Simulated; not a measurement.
The Bader charge of Au in a series of structures.

Cell A: a sheet of composition CsAu built on Au (fcc, Fm-3m) (110), with 1 atoms on that crystal's sites, 2 atoms, rectangular cell of 4.16 × 5.88 Å (24.5 Å²), symmetry Pmmm, 0.0 Å thick under 16 Å of vacuum, in-plane vectors held at the crystal's; planes from bottom to top: CsAu, all atoms in one plane; foreign atoms: Cs bound to 4 Au at 3.60 Å; spin state with PBE: run without spin, k-point mesh 11×8×1.
```
AuCs
1.0
    4.15810     0.00000     0.00000
    0.00000     5.88044     0.00000
    0.00000     0.00000    16.00000
Cs Au
1 1
Direct
  0.00000   0.00000   0.50000
  0.50000   0.50000   0.50000
```

Cell B: a slab of composition Cs3Au3 built on Au (fcc, Fm-3m) (110), with 3 atoms on that crystal's sites, 6 atoms, rectangular cell of 4.16 × 5.88 Å (24.5 Å²), symmetry Pmmm, 6.3 Å thick under 16 Å of vacuum, in-plane vectors held at the crystal's; planes from bottom to top: CsAu × 3; foreign atoms: two times Cs bound to 6 Au at 3.60–3.79 Å; Cs bound to 8 Au at 3.60–3.75 Å; spin state with PBE: run without spin, k-point mesh 11×8×1.
```xyz
6
Lattice="4.1581 0.0000 0.0000 0.0000 5.8804 0.0000 0.0000 0.0000 21.8804" Properties=species:S:1:pos:R:3 pbc="T T T"
Cs     0.0000     0.0000     7.7700
Au     2.0790     2.9402     7.8249
Cs     0.0000     2.9402    10.9402
Au     2.0790     0.0000    10.9402
Cs     0.0000     0.0000    14.1105
Au     2.0790     2.9402    14.0555
```

Cell C: a stack of composition Cs6Au6 on the in-plane vectors of Au (fcc, Fm-3m) (110), but not a cut of that crystal, 12 atoms, rectangular cell of 4.16 × 5.88 Å (24.5 Å²), symmetry Pmma, 16.0 Å thick under 15 Å of vacuum, so it may be strained; planes from bottom to top: CsAu × 6; foreign atoms: two times Cs bound to 6 Au at 3.60–3.74 Å; two times Cs bound to 8 Au at 3.60–3.83 Å; two times Cs bound to 8 Au at 3.60–3.86 Å; a model cell; spin state with PBE: run without spin, k-point mesh 11×8×1.
```xyz
12
Lattice="4.1581 0.0000 0.0000 0.0000 5.8804 0.0000 0.0000 0.0000 30.7011" Properties=species:S:1:pos:R:3 pbc="T T T"
Cs     0.0000     0.0000     7.3568
Au     2.0790     2.9402     7.5181
Cs     0.0000     2.9402    10.6051
Au     2.0790     0.0000    10.4663
Cs     0.0000     0.0000    13.7184
Au     2.0790     2.9402    13.8255
Cs     0.0000     2.9402    16.9826
Au     2.0790     0.0000    16.8756
Cs     0.0000     0.0000    20.0960
Au     2.0790     2.9402    20.2348
Cs     0.0000     2.9402    23.3443
Au     2.0790     0.0000    23.1830
```

All numbers come from an electronic-structure code, plane waves with PAW, the program's default PAW set, cutoff 420 eV, 500 eV for r2SCAN. The structures are at rest with PBE, within the held lattices; other levels are single points on them. Neutral cells; Fermi-Dirac smearing of at most 0.10 eV in the solids, energies taken to zero width. The lattices are those relaxed with PBE or held as stated, so at other levels the solids can be strained, which adds to the spread. The structures are the rest points that the relaxations reached, not proven lowest. Spin-orbit coupling is left out. Values are for these cell sizes. A dispersion term ran beside these levels; it doesn't touch the electrons. Electrons of density maxima off the nuclei are shared among the atoms. Mean over the atoms, with the range where they differ; positive means electrons lost.

### Question
Predict the Bader charge of Au (e) of each cell with PBE.

### Answer
```json
[
 {"cell": "A", "PBE": "-0.79"},
 {"cell": "B", "PBE": "-0.76"},
 {"cell": "C", "PBE": "-0.75"}
]
```

With PBE the value is lowest for A and highest for C.

### Question
Does the picture change with the functional?

### Answer
```
cell  r2SCAN
----  ------
A      -0.82
B      -0.78
C      -0.77
```

With r2SCAN the value is lowest for A and highest for C.
